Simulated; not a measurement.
# PbI2, point defects

Base system: a 12-atom supercell of PbI2 in the CdI2 type structure (space group P-3m1, No. 164; a = 4.559 Å, c = 6.973 Å) at its relaxed geometry.

One neutral defect a cell, atoms relaxed at fixed cell.

Method: PBE-D3(BJ) (PAW; 420 eV plane waves; no spin-orbit coupling).

| change | largest displacement of a host atom from its site in the perfect cell | pressure |
|---|---|---|
| perfect supercell | – | 0.0 GPa |
| Re on a Pb site | 0.27 Å | -0.6 GPa |
| Sb on a I site, symmetric start | 0.19 Å | -0.6 GPa |
| Tl on a Pb site | (withheld) | (withheld) |

Problem. What belongs in the blanks?

Solution. 
- Tl on a Pb site, largest displacement of a host atom from its site in the perfect cell: 0.02 Å
- Tl on a Pb site, pressure: -0.2 GPa

The magnetic state is the one reached from the starting moments; the real material's order can differ, and small cells can't hold many antiferromagnetic ones. In so small a cell the defect repeats every few ångströms: this is an ordered compound, not a dilute defect. A case with no gap was solved on a k-mesh chosen for an insulator, which is coarse for it. Defects with a symmetric start kept the site's symmetry and may sit on a saddle; the others started with the atoms randomly shaken by about 0.02 Å, so a displacement of that size, as for Tl, can't be told from none.
